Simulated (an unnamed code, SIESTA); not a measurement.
An unnamed-code input for a self-consistent single point of LaSi₂Ir₂ (I4/mmm, 5 atoms in the cell) (DFT, PBEsol, plane waves, PAW files made with PBE):

Unnamed-code input:
```yaml
crystal:
  lattice:
    - [-2.06493000, 2.06493000, 5.17361000]
    - [2.06493000, -2.06493000, 5.17361000]
    - [2.06493000, 2.06493000, -5.17361000]
  atoms:
    - { symbol: La, position_ang: [0.00000000, 0.00000000, 0.00000000] }
    - { symbol: Si, position_ang: [-0.00000000, 0.00000000, 6.50881527] }
    - { symbol: Si, position_ang: [-0.00000000, 0.00000000, 3.83840473] }
    - { symbol: Ir, position_ang: [2.06493000, 0.00000000, 2.58680500] }
    - { symbol: Ir, position_ang: [0.00000000, 2.06493000, 2.58680500] }
basis:
  ecutwfc: 30.9 Ry
kpoints:
  mp_grid: { grid: [9, 9, 9] }
hamiltonian:
  xc: pbesol
  pseudopotentials: { paw: { folder: ./paw }, kind: paw }
scf:
  occupations: { method: gaussian, width: 0.02 Ry }
output:
  forces: true
  eigenvalues: true
  stress: true
```

**Question.** Write the same calculation as an input for SIESTA.

**Answer.** This is the input that was run; spellings and numerical settings could be chosen otherwise.

```
# files in the folder: La.psml Si.psml Ir.psml (PseudoDojo PBEsol standard)
SystemName  La(SiIr)2
SystemLabel siesta

NumberOfAtoms                5
NumberOfSpecies              3
%block ChemicalSpeciesLabel
  1 57 La
  2 14 Si
  3 77 Ir
%endblock ChemicalSpeciesLabel
LatticeConstant              1.0 Bohr
%block LatticeVectors
    -3.902152167    3.902152167    9.776705976
     3.902152167   -3.902152167    9.776705976
     3.902152167    3.902152167   -9.776705976
%endblock LatticeVectors
AtomicCoordinatesFormat      Bohr
%block AtomicCoordinatesAndAtomicSpecies
     0.000000000    0.000000000    0.000000000  1
    -0.000000000    0.000000000   12.299878254  2
    -0.000000000    0.000000000    7.253533697  2
     3.902152167    0.000000000    4.888352988  3
     0.000000000    3.902152167    4.888352988  3
%endblock AtomicCoordinatesAndAtomicSpecies

XC.functional                GGA
XC.authors                   PBEsol
PAO.BasisSize                DZP
PAO.EnergyShift              0.01 Ry
MeshCutoff                   300 Ry
%block kgrid.MonkhorstPack
    9   0   0  0.0
    0   9   0  0.0
    0   0   9  0.0
%endblock kgrid.MonkhorstPack
OccupationFunction           MP
OccupationMPOrder            0
ElectronicTemperature        272.0 meV

MaxSCFIterations             150
SCF.Mixer.Method             Pulay
SCF.Mixer.Weight             0.2
SCF.Mixer.History            6
SCF.DM.Tolerance             1.0E-04
Diag.ParallelOverK           true
WriteForces                  true
```

Basis, cutoffs, solver keys and any potentials are the target program's own. This input uses DFT, GGA PBEsol, numerical atomic orbitals DZP, PseudoDojo PBEsol standard norm-conserving potentials (rewritten from UPF to PSML). The width in Ry is rounded to four decimals.

The starting cell comes from a database of computed structures (which also holds hypothetical and non-ambient phases and stackings), without a prior relaxation at this level.
